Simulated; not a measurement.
Starting structure for a constructed model of the (111) surface of fcc Ag, a layer of Ge in place of the third plane (bottom of the slab: a bare face, its two planes held).

```xyz
6
Lattice="2.9334 0.0000 0.0000 -1.4667 2.5404 0.0000 0.0000 0.0000 28.0000" Properties=species:S:1:pos:R:3 pbc="T T T"
Ag     0.0000     1.6936     8.1623
Ag     1.4667     0.8468    10.5574
Ag     0.0000     0.0000    12.9525
Ge     0.0000     1.6936    15.1975
Ag     1.4667     0.8468    17.4426
Ag     0.0000     0.0000    19.8377
```

Computed with PBE (plane waves to 420 eV, PAW).

Slab: 6 atoms, 11.7 Å thick at the start with caps and adatoms (thin: gaps and levels are the slab's own); k 15x15x1, smearing 0.1 eV, dipole-corrected; 2 atoms held, the rest relaxed; start symmetry kept, larger cells not searched; no spin, no spin-orbit, no U. Held atoms (counted from 1): 1, 2.

Problem. Which atoms move most when this structure relaxes, how far, and what energy is gained?

Solution. the energy falls by 0.032 eV. In PBE it is, or lies within 0.01 eV a 1x1 cell of, the lowest of the 2 structures of its composition computed so far; subsurface sites and larger cells were not tried. Moves over a fifth of the largest (Å, atoms counted from 1):

| atom | Δx | Δy | Δz |
|---|---|---|---|
| Ag5 | 0.00 | 0.00 | 0.22 |
| Ag6 | 0.00 | 0.00 | 0.20 |
| Ge4 | 0.00 | 0.00 | 0.10 |

Path of the relaxation:

```tsv
step	E − E_final (eV)	largest force component (eV/Å)
1	0.032	0.326
2	0.002	0.057
3	0.000	0.010
```
